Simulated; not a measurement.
Start of a relaxation of fcc Al (0 0 1) on zinc-blende InP (0 0 1) (film strained to the substrate, faces as cut), prepared with a machine-learned potential:

```
CELL_PARAMETERS angstrom
      4.21436     0.00000    -0.00607
      0.00000     4.21436     0.00014
     -1.44787     0.35212    29.29073
ATOMIC_POSITIONS crystal
  In 0.04185 0.98939 0.13834
  In 0.50090 0.49536 0.03548
  In 0.11309 0.97150 0.34214
  In 0.57904 0.47997 0.24011
  In 0.21256 0.95449 0.54557
  In 0.64501 0.46304 0.44344
  P  0.01951 0.49336 0.08712
  P  0.09680 0.47575 0.29112
  P  0.56066 0.98432 0.18906
  P  0.16513 0.45875 0.49475
  P  0.63035 0.96724 0.39309
  Al 0.55240 0.94232 0.69415
  Al 0.06734 0.44207 0.69365
  Al 0.02878 0.94723 0.63289
  Al 0.54350 0.44765 0.62910
  Al 0.61068 0.93418 0.82683
  Al 0.10782 0.42896 0.82603
  Al 0.08270 0.93591 0.76036
  Al 0.59023 0.43726 0.75818
  Al 0.66766 0.92811 0.95689
  Al 0.15160 0.41386 0.95323
  Al 0.14102 0.91961 0.89247
  Al 0.62976 0.43004 0.89121
```

These are PBE (plane waves to 420 eV, PAW) values and carry that method's errors. Scalar-relativistic, without spin–orbit coupling; the runs are not spin-polarised. Its k-point mesh 7×7×1, Fermi–Dirac width 0.05 eV.

Held fixed: cell quantities a, b, gamma; free forces relaxed under 0.04 eV/Å.

Question: What does it relax into, and how much energy is released?

Answer: The energy falls by 0.353 eV, and the end has space group P1.

```
CELL_PARAMETERS angstrom
      4.21403    -0.00014    -0.05275
     -0.00018     4.21428    -0.02580
     -1.77245     0.17193    29.08313
ATOMIC_POSITIONS crystal
  In 0.14884 0.95446 0.13804
  In 0.59802 0.45357 0.03231
  In 0.25273 0.95501 0.34320
  In 0.70059 0.45479 0.24063
  In 0.35641 0.95441 0.55152
  In 0.80436 0.45514 0.44577
  P  0.12469 0.45429 0.08619
  P  0.22661 0.45493 0.29194
  P  0.67469 0.95467 0.18936
  P  0.33057 0.45461 0.49756
  P  0.77880 0.95507 0.39449
  Al 0.42730 0.95310 0.69223
  Al 0.92543 0.45269 0.69012
  Al 0.89248 0.95257 0.62330
  Al 0.39318 0.45319 0.62655
  Al 0.49580 0.95317 0.82535
  Al 0.99587 0.45337 0.82521
  Al 0.96156 0.95311 0.75888
  Al 0.46073 0.45309 0.75830
  Al 0.56598 0.95418 0.96119
  Al 0.06272 0.45383 0.95721
  Al 0.03176 0.95366 0.89424
  Al 0.52927 0.45348 0.89161
```
